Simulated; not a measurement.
# A computed series for MoSi2: response to strain

Take MoSi₂ (space group I4/mmm, No. 139; a = 3.2168 Å, c = 7.8746 Å; relaxed with 0.1 eV smearing) as the base. Axes: x, y, z lie along a, b, c of the conventional cell.

Strains are applied to the cell and any free atomic positions relax; under biaxial strain the out-of-plane vector relaxes too; under stress the whole cell relaxes.

Method: PBE, scalar-relativistic without spin-orbit coupling.

Notes on the quantities. energy relative to the base: free energy F.

| case | volume per atom | energy relative to the base |
|---|---|---|
| base | 13.58 Å³ | 0 meV/atom |
| biaxial strain +2.18 %, plane normal [001], relaxed out of plane | 14.08 Å³ | +18 meV/atom |
| isotropic strain −5.83 % | 11.34 Å³ | +0.327 eV/atom |
| uniaxial strain ε_yy = −1.24 % | 13.41 Å³ | +2.6 meV/atom |
| uniaxial stress, 1 GPa compression along x | ? | +0.1 meV/atom |
| uniaxial stress, 0.5 GPa compression along z | 13.57 Å³ | 0.0 meV/atom |

Question: Some entries are withheld; estimate them.

Answer: 
- uniaxial stress, 1 GPa compression along x, volume per atom: 13.56 Å³

Stability under load was not tested beyond the relaxation. The final runs are not spin-polarised.
